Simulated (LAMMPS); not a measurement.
Simulation of a melt made from Si (diamond structure) with 10 % of Si sites Ge, 1728 atoms, at 1880 K and 0 GPa, brought to that temperature within a few picoseconds.

Method: classical MD, pair style tersoff, file SiCGe.tersoff (SiCGe.tersoff-Si(D)-Ge), run in LAMMPS.

Task: What does the simulation give for the state found, the density, the most common Si-Ge-Si angle, the first peak of g(r), Si-Si, the coordination number of Ge by Ge?

Result: state found: slow or partial motion within 60 ps, no clear phase; density: 2.576 ± 0.006 g/cm³; most common Si-Ge-Si angle: at the 3° bin centred on 109.5°, after smoothing over three bins (mean of all 108°); first peak of g(r), Si-Si: 2.39 Å, height 3.3; coordination number of Ge by Ge: 0.43 (counted to 3.02 Å).

Caution: enthalpy drifts during the constant-pressure average: a transition or slow ageing; fluctuation values are void.
